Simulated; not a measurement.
The reference is CsPbBr3 in the cubic perovskite structure (space group Pm-3m, No. 221).

CsPbBr3 is modelled in the cubic space group Pm-3m (No. 221), the cubic perovskite structure, Pearson symbol cP5. Cell: a = 5.872 Å, b = 5.872 Å, c = 5.872 Å, α = 90.00°, β = 90.00°, γ = 90.00°. Cs on 1a is surrounded by 12 Br at 4.152 Å (cuboctahedral). Pb on 1b has 6 Br at 2.936 Å (octahedral). Br on 3c is coordinated by 2 Pb at 2.936 Å and 4 Cs at 4.152 Å (octahedral). (Neighbours: up to the widest gap in distance over summed covalent radii, below 1.35, at either atom; cation-cation and far metal-metal contacts left out.)

Method: PBEsol, PAW, 420 eV (no spin-orbit coupling).

For the base:

The band gap is 1.43 eV and the volume per atom is 40.50 Å³.

Modification: full substitution Cs → Na, then cell and atoms are relaxed.

### Question
Estimate the effect on the electron mass, band gap and volume per atom.

### Answer
The conduction band edge moves from R to Γ, where the electron mass amounts to 0.51 mₑ, but this is nearly a tie (1.397 eV above the valence band edge at Γ, 1.400 eV at R); the band gap shrinks by 0.03 eV, from 1.43 eV to 1.40 eV; the volume per atom decreases by 0.714 Å³ to 39.78 Å³.

Spin-orbit coupling, left out here, strongly lowers the Pb 6p conduction states at R. It would narrow both gaps and should put the conduction band edge of NaPbBr3 back at R, so the mass at Γ holds only without it. Masses are band curvatures over ±0.01 Å⁻¹ around the edge. Whether these cells are dynamically stable was not tested. As relaxed here, NaPbBr3 is a hypothetical phase, not in the database extracts checked. Many cubic perovskites are stable only at high temperature; tilts and polar distortions were not tested. This is not the structure that CsPbBr3 has at room temperature and ambient pressure.
